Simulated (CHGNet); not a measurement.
## L1₂ (Cu3Au-type) Cu3Au

Level of theory: the machine-learned potential CHGNet-r²SCAN (trained on r²SCAN data).

Cell (relaxed at this level):

```
CELL_PARAMETERS angstrom
      3.73510     0.00000     0.00000
      0.00000     3.73510     0.00000
      0.00000     0.00000     3.73510
ATOMIC_POSITIONS crystal
  Cu 0.00000 0.50000 0.50000
  Cu 0.50000 0.00000 0.50000
  Cu 0.50000 0.50000 0.00000
  Au 0.00000 0.00000 0.00000
```

```json
{
 "lattice_constant_a": "3.735 Å",
 "volume_per_atom": "13.03 Å³/atom"
}
```

Measured, for comparison: lattice constant a 3.75 Å, equilibrium volume per atom 13.18 Å³/atom (temperature not stated, no zero-point or thermal correction; as tabulated in Nepal et al. (2019), arXiv:1905.09348). Computed (rounded) less measured: lattice constant a -0.4 %, equilibrium volume per atom -1.1 %. A static lattice is as a rule a little smaller and stiffer than an uncorrected measurement, which narrows the difference in the lattice constant a, equilibrium volume per atom and would widen misses of the other sign.

A machine-learned potential is trained on density-functional data: it inherits that level's misses and adds fitting errors of its own.

Note: the model gives imaginary modes for this phase (in the spectrum interpolated from a supercell).
